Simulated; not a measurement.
Given:

```
TiS2
1.0
    0.00000     4.91330     4.91330
    4.91330     0.00000     4.91330
    4.91330     4.91330     0.00000
Ti S
4 8
Direct
  0.12500   0.12500   0.62500
  0.12500   0.62500   0.12500
  0.12500   0.12500   0.12500
  0.62500   0.12500   0.12500
  0.37261   0.37261   0.37261
  0.36783   0.87739   0.87739
  0.37261   0.37261   0.88217
  0.87739   0.36783   0.87739
  0.88217   0.37261   0.37261
  0.87739   0.87739   0.87739
  0.37261   0.88217   0.37261
  0.87739   0.87739   0.36783
```

All values below come from PBE, rigid bands (plane waves, PAW, scalar-relativistic). Condition of this run: functional PBE, cell relaxed with it. Cell: cell and atoms relaxed with PBE.

### Question
Is this a good metal at this level?

### Answer
No. No gap is resolved, and few carriers conduct, as in a semimetal or a zero-gap semiconductor. N(E_F) = 0.37 states/eV a cell at 300 K and the Drude plasma energy along the best axis is 0.62 eV, against 9 to 13 eV for Cu, Ag and Al at such levels.

Spin-orbit coupling is left out; it can open or close a small gap.

Computed structure, not matched to a measured one here, so possibly hypothetical: TiS2 (Fd-3m).
